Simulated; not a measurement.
**Monolayer 1T HfS2 under +6 % biaxial strain**

Calculation: HSE06, at the PBE geometry (plane waves to 420 eV, PAW).

Model: 3-atom slab, 6x6x1 mesh, Fermi-Dirac 0.025 eV, dipole correction, single point; on the structure that PBE left under its start's symmetry; no spin, no spin-orbit, no U.

```
Item                                                                               Value
-----------------------------------------------  ---------------------------------------
gap of the slab on its k-mesh                                                    2.78 eV
highest filled level below the top vacuum level                                  7.37 eV
cost                                             about 2.8 core-minutes (a rough figure)
```
